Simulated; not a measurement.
**(Si,Ti)O2: TiO4Si**

A 24-atom cell of (Si,Ti)O2 started in the tetragonal zirconia type structure, site fractions Si 0.500, Ti 0.500, short-range order -0.33 among the nearest mixed sites of the first mixed sublattice (0 is random, a negative value favours unlike neighbours), space group Cc at the end.

Calculation: PBE (plane waves to 420 eV, PAW). Scalar-relativistic, without spin–orbit coupling; the runs are not spin-polarised; PBE gaps are too small against experiment. Its k-point mesh 5×5×2, Fermi–Dirac width 0.01 eV.

```
Property                                                                                         Value
--------------------------------------------------------  --------------------------------------------
volume per atom                                                                                9.15 Å³
O–Ti bonds (within 1.22 times the sum of covalent radii)  2.079 Å on average, from 1.896 to 2.373 (28)
O–Si bonds (within 1.22 times the sum of covalent radii)  1.758 Å on average, from 1.651 to 1.945 (20)
PBE gap over the mesh and listed points off it                                                 2.40 eV
```

```
CELL_PARAMETERS angstrom
      3.17936     3.30333    -0.00151
     -3.17942     3.30336     0.00199
     -0.00532     0.00146    10.45985
ATOMIC_POSITIONS crystal
  Si 0.49735 0.00052 0.21503
  Si 0.49651 0.99940 0.71503
  Ti 0.99742 0.50042 0.27289
  Ti 0.99661 0.49927 0.77289
  Si 0.99768 0.00002 0.00614
  Ti 0.99644 0.99938 0.50204
  Ti 0.49771 0.50071 0.00206
  Si 0.49693 0.49941 0.50616
  O  0.28256 0.69949 0.17909
  O  0.19564 0.78454 0.67903
  O  0.71227 0.30139 0.17903
  O  0.79751 0.21429 0.67908
  O  0.22156 0.67319 0.43362
  O  0.17028 0.72428 0.93368
  O  0.77260 0.32671 0.43367
  O  0.82377 0.27534 0.93361
  O  0.26624 0.17764 0.07774
  O  0.31936 0.23070 0.57773
  O  0.72914 0.82284 0.07808
  O  0.67417 0.76783 0.57808
  O  0.25080 0.17103 0.32142
  O  0.32588 0.24588 0.82139
  O  0.74384 0.82980 0.32179
  O  0.66715 0.75289 0.82182
```
